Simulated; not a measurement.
A structure of fcc Pb (1 1 1) on wurtzite CdS (0 0 1) (film strained to the substrate, started from cuts of the bulks and a machine-learned relaxation; slabs Cd12S12 and Pb16, which can lie off the formulas) off equilibrium:

```
CELL_PARAMETERS angstrom
      7.26824     0.00000     0.00080
      3.63412     6.29448    -0.00054
      0.91123    -2.27669    25.05350
ATOMIC_POSITIONS crystal
  Cd 0.64298 0.35988 0.08313
  Cd 0.30768 0.03237 0.08418
  Cd 0.97246 0.69524 0.08314
  Cd 0.93166 0.41333 0.22080
  Cd 0.59972 0.07947 0.22097
  Cd 0.26611 0.74471 0.21996
  S  0.61095 0.39871 0.18478
  S  0.27669 0.06722 0.18565
  S  0.94253 0.73307 0.18484
  S  0.98735 0.34696 0.04483
  S  0.65188 0.01485 0.04496
  S  0.31802 0.68425 0.04953
  Cd 0.55592 0.46386 0.35743
  Cd 0.22364 0.12812 0.35639
  Cd 0.89150 0.79476 0.35643
  Cd 0.84896 0.51158 0.49609
  Cd 0.51492 0.17652 0.49376
  Cd 0.17818 0.84769 0.49715
  S  0.52381 0.50148 0.46223
  S  0.19086 0.16506 0.46063
  S  0.85995 0.83130 0.46067
  S  0.89984 0.45006 0.32368
  S  0.56732 0.11777 0.32402
  S  0.23463 0.78273 0.32300
  Pb 0.96825 0.61108 0.61289
  Pb 0.93908 0.12074 0.61296
  Pb 0.45283 0.61611 0.61008
  Pb 0.45602 0.09471 0.61390
  Pb 0.58216 0.31837 0.71894
  Pb 0.58784 0.81029 0.71940
  Pb 0.08533 0.31610 0.71867
  Pb 0.08928 0.81639 0.71906
  Pb 0.21717 0.03180 0.83540
  Pb 0.21640 0.51794 0.83607
  Pb 0.71107 0.02892 0.83738
  Pb 0.72174 0.51990 0.83416
  Pb 0.82961 0.75237 0.94304
  Pb 0.87249 0.23039 0.94350
  Pb 0.35106 0.71845 0.94268
  Pb 0.35031 0.22517 0.94585
```

Level of theory: PBE (plane waves to 420 eV, PAW). Spin–orbit coupling is left out; the runs are not spin-polarised. Its k-point mesh 4×4×1, Fermi–Dirac width 0.05 eV.

Q: What forces act on the atoms (eV/Å, in the order given), and what is the pressure?

A: 
```
atom      Fx      Fy      Fz
----  ------  ------  ------
Cd1    0.035  -0.038  -0.009
Cd2   -0.008  -0.025  -0.031
Cd3   -0.049   0.026  -0.016
Cd4    0.001  -0.009  -0.080
Cd5   -0.006   0.006  -0.071
Cd6    0.007   0.002  -0.080
S7    -0.009  -0.005   0.233
S8     0.004   0.012   0.234
S9    -0.002  -0.016   0.234
S10    0.058   0.028   0.429
S11    0.012   0.072   0.430
S12   -0.019  -0.029   0.554
Cd13   0.002  -0.007   0.153
Cd14  -0.003  -0.001   0.162
Cd15   0.003   0.000   0.161
Cd16  -0.024  -0.039   0.191
Cd17   0.009   0.019   0.166
Cd18   0.022  -0.006   0.203
S19   -0.009  -0.016  -0.244
S20   -0.010   0.016  -0.200
S21    0.002   0.008  -0.189
S22   -0.002   0.009  -0.084
S23    0.000  -0.004  -0.097
S24   -0.006  -0.002  -0.076
Pb25  -0.105   0.021  -0.295
Pb26   0.032  -0.136  -0.359
Pb27  -0.046  -0.003  -0.349
Pb28   0.115   0.126  -0.253
Pb29  -0.112  -0.008   0.266
Pb30   0.083  -0.041   0.243
Pb31   0.011  -0.006   0.287
Pb32   0.040   0.069   0.255
Pb33  -0.008   0.060  -0.399
Pb34  -0.017  -0.028  -0.396
Pb35  -0.016   0.008  -0.400
Pb36   0.041  -0.034  -0.387
Pb37   0.018  -0.131  -0.010
Pb38  -0.167  -0.056  -0.047
Pb39   0.044   0.082  -0.046
Pb40   0.081   0.076  -0.081
```

Pressure: -0.09 GPa.
